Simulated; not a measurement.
Cell and atoms of liquid or glassy (it is in mid-quench) silicon (Si$_{64}$): The frame is taken from the quench, at a set temperature of 1377 K (mean kinetic temperature of the ramp that ends there 1363 K), run with the CHGNet potential and a short-range wall. The volume is set by the preparation, not predicted. It is a model cell: composition and starting density were chosen by hand, and all elements were melted together. Levels lie close to the Fermi energy in this frame, and no moments were tried. The stretch lasted under a few ps.

```xyz
64
Lattice="10.9154 0.0000 0.0000 0.0000 10.9154 0.0000 0.0000 0.0000 10.9154" Properties=species:S:1:pos:R:3 pbc="T T T"
Si    10.0021     4.0935    10.5198
Si     9.2743     8.9452     9.7274
Si     8.9725     0.8611     9.4525
Si    10.0634     4.8326     6.2729
Si     7.5125     7.4594     2.7312
Si     4.9602     6.9491     8.1896
Si     5.5905     0.7406     1.4510
Si     3.8786     3.1582     4.6206
Si     1.9012     6.7522     1.7060
Si     9.7246     2.1690     5.3442
Si     3.1914    10.5399     8.5077
Si     7.4730     3.7853     1.9474
Si     9.7554     2.8383     8.4178
Si     1.1002     3.5670     4.9099
Si     9.2778     2.6429     1.2142
Si     9.7224    10.6413     5.7507
Si     5.5749     7.3041     4.5045
Si     7.3705    10.1381     8.8863
Si     1.1490     3.3706     7.3269
Si    10.3873     7.2476     5.5696
Si     8.4771     6.5164     8.7680
Si     5.9326     8.3146     6.6601
Si     8.3807    10.7715     3.7949
Si     5.3044     3.8053     8.5504
Si     6.6733     4.0300    10.6803
Si     4.7164     3.7608     1.7966
Si     8.7680     8.5434     4.4056
Si    10.7985     8.9043     7.4183
Si     1.4256     1.1934     0.8748
Si     7.8010     4.1330     7.9500
Si     6.3195     3.6037     5.9488
Si     5.8426     5.7365     1.5613
Si    10.6943    10.6161     0.0666
Si     0.2866     1.6620     3.4005
Si     5.9696     9.8274    10.7633
Si     2.2792     8.4572     7.4693
Si     2.8762    10.5082    10.7120
Si    10.7981     5.6680     8.1963
Si     3.4175     5.6504    10.0670
Si     0.3273    10.0564     3.1551
Si     7.9311     8.9191     0.8728
Si     6.1735     6.1556    10.0091
Si     4.2695     7.2989     0.7900
Si     2.5965     3.5039     0.9274
Si     4.1865     8.7951     9.7869
Si     5.8815    10.5352     4.2449
Si     2.2211     1.2067     5.3486
Si     6.0359     2.0784     4.0255
Si     4.8528     5.3321     3.7503
Si     2.5314     5.6408     3.7578
Si     8.5276     0.1223     1.6364
Si     1.5173     6.4950     6.7198
Si     1.1638     9.3688     9.2987
Si     4.6347     2.3231    10.3149
Si     4.0105     8.7121     3.2084
Si     1.7257     7.7140     4.3089
Si     2.4597     2.2079     9.9743
Si     8.1109     3.5097     4.3217
Si     1.3638     4.3533     9.7004
Si     5.3112    10.5299     6.6743
Si    10.8605     0.5605     7.9729
Si     3.2849     9.9405     5.2249
Si     3.0282     0.0756     2.7784
Si     8.3080     8.4881     7.4526
```

Level of theory: PBE, scalar-relativistic without spin-orbit coupling (plane waves to 420 eV, PAW). Sampling: one k-point at (1/4, 1/4, 1/4); Fermi-Dirac width 0.1 eV; no spin polarisation. One k-point is coarse where levels lie close to the Fermi energy, as here: forces can move by some tenths of an eV/Å on a denser mesh.

**Question.** What static pressure (without the ions' kinetic part) does the frame have on this sampling and cutoff?

**Answer.** -0.81 GPa

**Question.** Give the DFT forces beside those of the CHGNet potential, and the mean absolute difference of the components.

**Answer.** 
```tsv
atom	Fx	Fy	Fz	Fx CHGNet	Fy CHGNet	Fz CHGNet
Si1	0.26	0.51	-1.05	0.28	0.28	-0.82
Si2	0.39	-1.01	0.61	0.25	-0.99	0.39
Si3	0.34	-0.28	0.42	0.32	-0.11	0.58
Si4	-0.85	-0.59	-2.06	-0.57	-0.59	-1.63
Si5	-0.45	-0.46	0.10	-0.55	-0.25	0.20
Si6	-1.34	-0.12	0.76	-1.16	-0.28	0.72
Si7	-0.27	0.00	0.01	-0.38	0.13	-0.24
Si8	0.88	-0.51	0.06	0.16	-0.31	0.02
Si9	0.40	0.06	0.37	0.93	0.08	-0.06
Si10	0.39	-0.32	0.04	0.57	-0.27	-0.15
Si11	0.64	0.88	-2.75	0.69	0.57	-2.39
Si12	-0.71	0.18	1.32	-0.45	0.15	1.27
Si13	-0.09	0.43	0.09	0.20	0.25	0.04
Si14	0.05	0.58	-0.36	0.05	0.41	-0.37
Si15	0.94	-2.03	0.63	0.66	-1.41	0.48
Si16	0.66	0.06	0.38	0.49	0.27	0.35
Si17	0.94	1.66	-0.30	1.04	1.80	-0.30
Si18	-0.51	0.95	-0.42	-0.32	0.63	-0.31
Si19	-0.10	-0.31	0.18	-0.32	-0.25	0.34
Si20	0.41	0.00	-0.31	0.33	-0.05	-0.16
Si21	0.09	-0.51	0.53	-0.14	-0.77	0.27
Si22	0.61	-0.15	-0.85	0.88	-0.47	-0.67
Si23	-0.96	-0.08	1.87	-0.66	-0.16	1.79
Si24	-0.02	0.84	-0.37	0.28	0.59	0.15
Si25	-0.03	-1.09	-0.47	-0.21	-0.91	-0.70
Si26	0.78	-1.44	0.23	0.41	-1.36	0.23
Si27	0.21	-0.37	0.23	0.21	-0.28	-0.09
Si28	-0.96	0.00	-1.10	-0.64	0.00	-1.10
Si29	-0.29	0.17	1.52	-0.01	0.09	1.36
Si30	-0.06	0.23	-0.23	-0.56	0.57	-0.28
Si31	-0.49	0.40	0.19	0.27	0.22	0.09
Si32	1.56	1.01	0.26	1.16	0.83	0.30
Si33	-0.97	0.21	0.11	-0.94	0.16	0.06
Si34	0.19	0.18	0.05	0.30	-0.15	0.20
Si35	0.76	0.31	0.74	0.85	0.42	0.69
Si36	1.27	1.19	-0.46	1.25	1.24	-0.67
Si37	-0.19	0.01	1.84	-0.47	0.42	2.20
Si38	-0.02	0.80	1.85	0.15	0.68	1.66
Si39	-0.02	-0.39	-0.34	-0.04	-0.12	0.13
Si40	0.09	-0.07	0.26	0.13	0.36	0.31
Si41	-0.68	-0.42	-0.26	-0.66	-0.25	-0.15
Si42	0.59	0.82	-0.59	0.79	0.66	-0.31
Si43	-1.07	0.37	0.51	-1.39	0.23	0.51
Si44	-0.67	0.97	0.96	-0.60	0.92	0.47
Si45	0.64	-1.62	-0.26	0.30	-1.60	-0.56
Si46	0.33	0.64	-0.05	0.23	0.50	-0.25
Si47	-0.05	0.17	-0.52	-0.04	0.37	-0.75
Si48	-0.41	-0.68	-0.39	-0.05	-0.11	-0.32
Si49	-0.49	-1.56	0.74	-0.64	-1.46	-0.11
Si50	-0.44	-1.04	-0.19	-0.56	-1.20	0.02
Si51	0.58	1.44	-2.15	0.72	1.00	-1.94
Si52	0.45	-1.22	-0.65	0.32	-0.94	-0.72
Si53	-0.41	0.58	1.44	-0.48	0.44	1.44
Si54	2.13	-0.13	1.20	2.34	-0.19	1.07
Si55	0.03	-0.01	-0.55	0.01	-0.06	0.07
Si56	-0.94	1.33	0.11	-0.44	0.92	0.15
Si57	-1.59	-0.99	-2.20	-1.61	-0.66	-1.71
Si58	-0.85	0.20	0.07	-0.91	0.17	-0.18
Si59	-0.01	0.67	0.22	-0.06	-0.02	-0.09
Si60	-0.46	0.43	-0.04	-0.69	0.39	-0.09
Si61	0.58	-0.30	-0.24	0.33	-0.24	-0.29
Si62	-0.28	-0.30	0.79	-0.35	-0.22	0.64
Si63	0.03	0.05	-0.33	-0.45	0.17	-0.18
Si64	-0.55	-0.34	-1.20	-0.54	-0.23	-0.57
```
(forces in eV/Å)
Mean absolute difference 0.192 eV/Å against an r.m.s. DFT component of 0.79 eV/Å.
